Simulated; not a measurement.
Formation energy of the bound charge states of F vacancy + 1 H in rock-salt LiF (the H sits in the vacancy, on the F site, so this is substitutional hydrogen; 64-site cell, 2×2×2 shifted sampling) against the Fermi level, Li-rich (Δμ(F) = -5.89 eV, Δμ(H) = -0.83 eV, bounded by LiH (Fm-3m); only phases computed here count, gases as isolated molecules at 0 K). These are PBE, PAW (plane waves to 420 eV) values and carry that method's errors.

Set-up: 64-site cell; 2×2×2 shifted k-points; host gap 8.83 eV; charged states image-corrected; energies good to tenths of an eV; flagged in the runs: a doubtful potential alignment.

Left out: charge −1 (carrier in host band states).

| E_F − E_VBM (eV) | q = +1 | q = 0 |
|---|---|---|
| 0.00 | -1.83 | 0.12 |
| 1.10 | -0.72 | 0.12 |
| 2.21 | 0.38 | 0.12 |
| 3.31 | 1.48 | 0.12 |
| 4.41 | 2.59 | 0.12 |
| 5.52 | 3.69 | 0.12 |
| 6.62 | 4.79 | 0.12 |
| 7.72 | 5.90 | 0.12 |
| 8.83 | 7.00 | 0.12 |

Crossings of the lowest lines: (+1/0) at 1.94 eV.
